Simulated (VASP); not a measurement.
**BaZrO3: stress against strain**

BaZrO3 (cubic perovskite, Pm-3m, 15.208 Å³/atom and stress up to 0.21 GPa in the relaxed cell, cube axes along x, y and z) under a strain ε along a cube axis (axis z), the other axes held. PBE in VASP (plane waves, PAW), 600 eV, 8×8×8 Γ-centred mesh, Gaussian smearing 0.05 eV; ions are relaxed, or left where forces stay under 0.02 eV/Å, within the symmetry of each cell. Stress is positive for a compressed cell.

Here s stands for strain and y for stress zz.

```csv
strain (%),stress zz (GPa)
-3.00,?
-1.50,4.49
-1.00,2.84
-0.50,1.27
0.00,-0.21
0.50,-1.62
1.00,-2.95
1.50,-4.21
```

Taking a straight line for y over the 7 complete rows: Means: s 0, y -0.056. About the means, the sum of products is -20.285 and the sum of squares of s is 7.0000; the slope is their ratio. Least squares gives y = -0.056 - 2.8979·s. Residuals (row less fit): 0.199, -0.002, -0.123, -0.154, -0.115, 0.004, 0.193; standard error 0.161 (degrees of freedom: 5). The slope gives the elastic constant C11 = 290 ± 6 GPa (± standard error of the fit, which holds the terms cut off).

### Question
Estimate the missing y (s = -3.00); what did the run itself give?

### Answer
y = -0.056 - 2.8979 × (-3.0) = 8.638 GPa. The calculation gives 10.00 GPa, 1.362 GPa above the prediction (9.6 % of the range of y in the table). The row lies outside the fitted rows, so this is an extrapolation. From the scatter of the fitted rows alone, a prediction at this place has a standard error of 0.250 GPa, so the miss is 5.4 times that.

A polynomial of degree 2 through the 12 other runs of the series gives 9.92 there, so most of the miss is curvature that the fit leaves out. The primitive cell can neither tilt nor turn polar against its symmetry, as such crystals can under strain. Rows are the converged runs of the series near zero and its far end, less any whose ions stayed unrelaxed beside relaxed ones; series whose fitted rows scatter by over a few per cent of the range, as at a crossing or softening among them, aren't shown in this form. Most that stay on the fit to the last digits aren't either.
